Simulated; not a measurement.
rock salt BaS, (110) cell, on its own PBE lattice.

```yaml
crystal:
  lattice:
    - [4.54567, 0.00000, 0.00000]
    - [0.00000, 6.42861, 0.00000]
    - [0.00000, 0.00000, 4.54567]
  atoms:
    - { symbol: Ba, position: [0.00000, 0.00000, 0.00000] }
    - { symbol: S, position: [0.00000, 0.50000, 0.00000] }
    - { symbol: Ba, position: [0.50000, 0.50000, 0.50000] }
    - { symbol: S, position: [0.50000, 0.00000, 0.50000] }
```

Methods: PBE (plane waves to 420 eV, PAW); PBE with spin-orbit coupling (plane waves to 420 eV, PAW); HSE06 (plane waves to 420 eV, PAW). Geometries and values that name no level are of the first. Values not marked SOC have no spin–orbit coupling; PBE gaps are too small against experiment. Its k-point mesh 7×5×7, Fermi–Dirac width 0.01 eV. HSE06 ran on meshes of its own (5×3×5); its edges and gaps are taken over the mesh and over extra points off it, mostly where PBE has its edges.

All levels ran on one geometry.

```csv
level,mesh,gap (eV),valence edge over the mean potential (eV),conduction edge (eV)
PBE,7×5×7,2.23,1.87,4.10
HSE06,5×3×5,3.14,1.22,4.36
PBE+SOC,7×5×7,2.19,1.91,4.10
```
